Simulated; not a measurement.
We consider ZnO (model structure, within 0.1 Å of P4/mmm, No. 123, 4 atoms in the cell), described by r²SCAN (PAW).

Numerical settings: plane-wave cutoff 560 eV, 18×18×14 k mesh (along the axes of the cell as run), Fermi–Dirac smearing 0.05 eV, scalar-relativistic PAW data made under PBE.

Cell (relaxed at this level):

ZnO is taken in the tetragonal space group P4/nmm, origin choice 1 (No. 129), Pearson symbol tP4. Lattice parameters: a = b = 3.9767 Å, c = 3.7002 Å, α = β = γ = 90.00°. Zn on 2c has 4 O at 1.988 Å (square planar). O on 2a sees 4 Zn at 1.988 Å (square planar). (Neighbours: up to the widest gap in distance over summed covalent radii, below 1.35, at either atom; cation-cation and far metal-metal contacts left out.)

Task: Estimate the band gap and smallest direct gap on the k points sampled that the calculation returns.

Result: 
band gap: 0.18 eV (indirect)
smallest direct gap on the k points sampled: 2.05 eV

Note: the cell has widely spaced layers and the level no dispersion term, so their spacing and the moduli can rest on weak binding.

Static lattice: no zero-point or thermal effects.

Cost on a shared machine: about 50 core-seconds (a rough figure).

A model structure was made by putting elements into a prototype or built by hand; it is no filed structure, need not be a known phase, and can be a saddle point held by its symmetry.
